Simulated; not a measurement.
# CH4 on the (0001) surface of 4H silicon carbide (outer Si closed by OH, outer C by H; a constructed slab, bottom: C), one in a cell of 33 Å², started at the site 'hollow H-H-H'

Host crystal: 4H silicon carbide, with a band gap (PBE, scalar-relativistic without spin-orbit coupling).

Method: PBE with D3(BJ) dispersion (plane waves to 420 eV, PAW).

Model: 49-atom slab, 11.4 Å thick at the start with caps and adatoms under the adsorbate (thin: gaps and levels are the slab's own), 4x4x1 mesh, Fermi-Dirac 0.01 eV, dipole correction, 20 atoms held, the rest relaxed; no symmetry held; no spin, no spin-orbit, no U. At the end no host atom lies within bonding distance. In D3-corrected PBE it is, or lies within 0.03 eV of, the lowest of the starts that converged.

- adsorption energy against CH4(g) = -0.19 eV
- change of the step from the bottom to the top vacuum level, against the clean slab = 0.24 eV
- energy released by relaxation = 0.46 eV
- height of the binding atom over the mean of the host atoms within 0.3 Å of the top one = 267.6 pm
- nearest host atoms of the binding atom = H at 2.85 Å, O at 3.40 Å, H at 3.47 Å
- largest move of a host atom = 0.52 Å
- caution = the clean host was not checked against rearrangement in a larger or rattled cell
- note = in the relaxation the adsorbate left its starting site by 0.5 Å
- cost = roughly 22 core-minutes

A negative adsorption energy means that the adsorbate is more stable on the surface than in its reference.
